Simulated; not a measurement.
Consider this model of amorphous Nb16O40Li2.

```
LiNb8O20
1.0
    9.40224     0.00000     0.00000
    0.00000     9.40224     0.00000
    0.00000     0.00000     9.40224
Nb O Li
16 40 2
Cartesian
  2.85593   7.45940   0.73137
  6.13274   8.91214   3.28416
  2.69630   5.43212   4.19484
  7.86821   0.66202   0.10847
  9.20553   3.11855   2.58225
  5.86931   0.75667   6.43080
  4.00477   7.65614   6.79022
  9.28036   9.33289   4.86968
  1.15830   4.50359   8.95396
  9.33553   7.68051   8.21546
  2.40158   2.30447   6.21013
  5.92989   4.34690   6.75738
  5.46252   3.41683   0.26335
  6.32285   5.26687   3.28413
  0.39225   6.39041   2.47753
  2.98207   1.61209   2.29871
  2.56093   7.75380   8.07294
  2.54022   6.47899   2.39755
  7.63528   7.73771   8.81471
  7.33483   9.15895   1.79357
  0.08119   4.72096   1.16016
  5.01948   8.74985   5.30555
  7.48573   3.68149   3.12177
  6.01988   1.61826   0.12290
  0.17093   0.10602   8.88856
  4.85255   0.61145   2.68797
  5.62796   7.17392   3.10371
  6.06426   4.92904   1.25964
  6.65040   5.22699   5.20959
  4.13937   2.93052   1.49290
  9.15336   8.09723   6.35438
  0.36238   5.74604   7.83294
  4.43073   4.90569   3.62179
  2.80735   1.85948   4.08636
  8.00258   6.29399   2.94283
  1.55594   2.98816   7.83205
  7.29873   0.19190   4.79914
  9.32513   1.61885   3.66504
  0.70507   7.24335   0.71746
  2.89591   6.92141   5.32248
  2.74930   4.06732   5.59018
  1.15491   0.89468   5.88551
  7.05892   4.19108   8.14162
  5.08901   8.95848   7.77567
  0.49380   8.10036   3.64676
  4.53280   3.74119   8.08896
  0.94370   4.64683   3.56581
  4.98896   6.17048   7.11647
  3.89273   1.44163   6.73172
  4.64025   7.49244   0.56342
  1.56097   2.56766   1.60000
  2.66534   5.36254   9.38298
  7.38372   0.81272   7.52959
  5.99306   2.61838   5.91602
  2.75631   9.32489   1.28328
  8.48641   2.18324   0.94467
  6.28717   6.63374   0.26140
  4.80776   0.05069   0.24398
```

Methods: PBE, scalar-relativistic without spin-orbit coupling; r2SCAN, scalar-relativistic without spin-orbit coupling; HSE06, scalar-relativistic without spin-orbit coupling. Neutral PBE cell, which sets geometry, pressure and energy: sampling: a 2×2×2 Γ-centred mesh; Fermi-Dirac width 0.02 eV; no spin polarisation. The usual formal charges leave 2 electrons over, so the level spacing at the Fermi energy parts defect or band states and needn't be the band gap. Exact exchange is cut at the faces of this 9 Å cell, which leaves hybrid gaps a finite-size error.

Preparation: random packing, a CHGNet melt and quench, and a DFT relaxation. O atoms were pushed apart under 1.9 Å during the dynamics, to hinder bonds among them. The hot cell started wider than the set density and was brought back towards it in steps. It is the lowest in DFT energy of 2 quenches. It is a model cell: composition and starting density were chosen by hand, and all elements were melted together. No dispersion term was used. Its density started from a set value of 4.28 and ended at 4.28 g/cm³. Cooling (nominally 210 K/ps over its main leg) ran many orders faster than in experiment, which tends to leave more defects and strain. Values belong to this one cell and scatter from quench to quench. The volume was held where the preparation left it.

### Question
Give the pressure, the energy against reference phases and the spacing of the highest filled and lowest empty levels.

### Answer

The pressure on a 2×2×2 Γ-centred mesh is 0.29 GPa and the largest force and stress component on that mesh (the relaxation ran on the zone centre alone) comes out as 0.32 eV/Å and 2.4 GPa. The energy relative to Nb2O5 (C2/m) + ferroelectric LiNbO3 + LiNbO2 (P6_3/mmc) (lowest mix at this level among the phases computed, not always the ambient ones) comes out as 10.4 kJ/mol of atoms. The level spacing at the Fermi energy on a 2×2×2 Γ-centred mesh (PBE) is 0.12 eV. The level spacing at the Fermi energy at the zone centre (PBE) comes out as 0.47 eV. The level spacing at the Fermi energy at the zone centre (r2SCAN) is 0.53 eV and the level spacing at the Fermi energy at the zone centre (HSE06) comes out as 0.94 eV. The distance between the nearest levels spread over more than a fifth of the atoms or a third of the atoms of their main element (six at least) (PBE, zone centre) is 0.47 eV.

### Question
At PBE and the zone centre, how localised are the states just below and above the Fermi level (participation number: the atoms over which a state spreads)?

### Answer
The highest filled state is spread over 12.6 atoms' worth, largest on Nb15, with weights by element (charge in smoothed Voronoi cells) Nb 0.68, O 0.32, Li 0.00. The lowest empty state is spread over 21.3 atoms' worth, largest on Nb4, with weights by element (charge in smoothed Voronoi cells) Nb 0.70, O 0.30, Li 0.00.

The 0.12 eV spacing on the 2×2×2 mesh is well above the smearing width but smaller than the highest filled band's dispersion over the mesh, so it is a value of this cell and mesh.

Neighbours within Nb-Nb 3.12 Å, Nb-O 2.52 Å, Nb-Li 2.99 Å, O-O 1.58 Å, O-Li 2.33 Å, Li-Li 2.86 Å count as bonded. Two cations that share two anions don't count as bonded, nor two that share one unless they lie closer than Nb-Nb 3.04 Å, Nb-Li 2.91 Å, Li-Li 2.78 Å.

A PBE run started with 1 μB on atoms that lack a bond or may hold spare charge lost its moments; other starts weren't tried.
